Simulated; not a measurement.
## BP: response to strain

Base system: BP in the zinc blende structure (space group F-43m, No. 216; a = 4.5484 Å). Axes: x, y, z lie along the cube axes.

Strains are applied to the cell and any free atomic positions relax; under biaxial strain the out-of-plane vector relaxes too.

Computed with PBE (PAW, no SOC).

```csv
change,gap character,shortest interatomic distance,out-of-plane strain
base,–,1.969 Å,–
"biaxial strain −2.50 %, plane normal [111], relaxed out of plane","indirect, Γ → F–Γ (11 % along)",1.932 Å,+0.51 %
"biaxial strain −2.08 %, plane normal [111], relaxed out of plane","indirect, Γ → F–Γ (17 % along)",1.938 Å,+0.42 %
"biaxial strain −1.67 %, plane normal [111], relaxed out of plane","indirect, Γ → F–Γ (17 % along)",1.944 Å,+0.33 %
"biaxial strain −0.83 %, plane normal [111], relaxed out of plane","indirect, Γ → F–Γ (17 % along)",1.957 Å,+0.16 %
"biaxial strain +0.42 %, plane normal [111], relaxed out of plane","indirect, Γ → F–Γ (17 % along)",1.970 Å,-0.08 %
"biaxial strain +0.83 %, plane normal [111], relaxed out of plane","indirect, Γ → F–Γ (17 % along)",1.971 Å,-0.16 %
"biaxial strain +1.25 %, plane normal [111], relaxed out of plane","indirect, Γ → F–Γ (17 % along)",1.971 Å,-0.23 %
"biaxial strain +2.08 %, plane normal [111], relaxed out of plane","indirect, Γ → F–Γ (17 % along)",1.972 Å,-0.38 %
"biaxial strain +2.50 %, plane normal [111], relaxed out of plane","indirect, Γ → F–Γ (17 % along)",1.972 Å,…
```

Task: Complete the table.

Result: 
- biaxial strain +2.50 %, plane normal [111], relaxed out of plane, out-of-plane strain: -0.45 %

Whether these cells are dynamically stable was not tested. k-point labels follow each cell's own Brillouin zone.
